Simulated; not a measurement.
The reference is Sn in the diamond structure (space group Fd-3m, No. 227; a = 6.541 Å). Axes: x, y, z lie along the cube axes.

Computed with PBEsol (plane waves to 420 eV, PAW, spin-orbit coupling left out), earlier PAW set.

Free-standing slabs (2 atom(s) a layer) normal to [110] with 15 Å of vacuum; in-plane cell held at bulk. The atoms were relaxed within the symmetry of the ideal cut, so the two atoms of a surface layer stay level and the surface can't buckle or reconstruct.

One change was made to it. Results:

| quantity | base | after |
|---|---|---|
| shortest interatomic distance | 2.832 Å | 2.774 Å |
| excess energy per area of both faces (slab less bulk energy over the cell's area: twice a surface energy) | – | 1.34 J/m² |
| band gap | zero | zero |

### Question
Which of these changes matches the shifts?
A) 2 layers
B) 7 layers
C) 4 layers
D) 6 layers
E) 5 layers

### Answer
A, 2 layers. For comparison, the excess energy per area of both faces in the other runs: 7 layers gives 1.8 J/m²; 5 layers gives 1.74 J/m²; 6 layers gives 1.8 J/m²; 4 layers gives 1.68 J/m².

Slab and bulk use different k-meshes, which limits the precision of the excess energy. No phonon test of stability was made. Gaps under 0.05 eV, about the width of the smearing, are given as zero.

The program is a code for electronic structure.
